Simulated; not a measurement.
**A computed series for Mg2Ge: response to strain**

Consider Mg₂Ge in the anti-fluorite structure (space group Fm-3m, No. 225; a = 6.421 Å). Axes: x, y, z lie along the cube axes.

Strains are applied to the cell and any free atomic positions relax; under biaxial strain the out-of-plane vector relaxes too.

Level of theory: PBE, no SOC.

Q: Only one of these has no band gap. Which?
A) biaxial strain −2.50 %, plane normal [111], relaxed out of plane
B) biaxial strain −1.25 %, plane normal [111], relaxed out of plane
C) biaxial strain −0.83 %, plane normal [111], relaxed out of plane

A: A, biaxial strain −2.50 %, plane normal [111], relaxed out of plane. Computed: biaxial strain −0.83 %, plane normal [111], relaxed out of plane: 0.12 eV; biaxial strain −2.50 %, plane normal [111], relaxed out of plane: zero; biaxial strain −1.25 %, plane normal [111], relaxed out of plane: 0.10 eV

Stability against distortions was not tested. The final runs are not spin-polarised. A zero or small gap of Mg2Ge can be the functional's error rather than a property of the material.
